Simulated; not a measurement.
**Point defect As interstitial started as a split pair with Si in silicon**

Method: PBE, PAW (plane waves to 420 eV). Cell: 64 sites, 2×2×2; final energies on a 2×2×2 shifted mesh. Site at the start: split with Si along <110>. Charged cells carry a point-charge image correction with potential alignment at far atoms. Dielectric constants: PBE linear response of the host. Host gap at this level: 0.61 eV. A cell of this size leaves errors of a few tenths of an eV. Levels are measured in PBE's own, too narrow, gap. Spin–orbit coupling is left out. Each state is the lowest found from its start.

Formation energies E_f are given with the Fermi level at the valence-band maximum. Chemical conditions: impurity bounded by its compound with the host (Δμ(As) = -0.13 eV, bounded by SiAs2 (Pbam); only phases computed here count, gases as isolated molecules at 0 K). Reference phases: As: rhombohedral As.

The name describes the start; the neighbours show where the added atom ended.

```tsv
charge	moment (μB)	point group	largest move off a lattice site, split pair left out (Å)	neighbours of the added atom at the end (Å)	image correction with alignment (eV)	E_f, impurity bounded by its compound with the host (eV)
+2†	quenched	–	0.24	Si 2.39, Si 2.46, Si 2.51, Si 2.51, Si 2.93, Si 3.10, Si 3.10	0.92	–
+1†	not spin-polarised	–	0.24	Si 2.39, Si 2.46, Si 2.51, Si 2.51, Si 2.95, Si 3.08, Si 3.08	0.37	–
0†	fractional	–	0.33	Si 2.33, Si 2.46, Si 2.50, Si 2.65, Si 2.83, Si 3.01, Si 3.05	0.00	3.63
−1	not spin-polarised	near C2	0.69	Si 2.29, Si 2.30, Si 2.60, Si 2.62, Si 2.88, Si 2.89	-0.12	4.13
```

† Not settled in this cell, so no level is given: charge +2: a level filled in part, carriers not clearly localised, level within 0.1 eV of a band edge or past it; charge +1: no spin-polarised start tried; charge 0: fractional moment, a level filled in part, carriers not clearly localised.

Point groups are those of the whole cell at tolerances of 0.03 and 0.1 Å ("near" where only the looser one holds); none is given for unsettled states.

Starting moments that weren't kept: charge +2 began with 1 μB and ended with 0.0; charge 0 began with 1 μB and ended with 0.5.
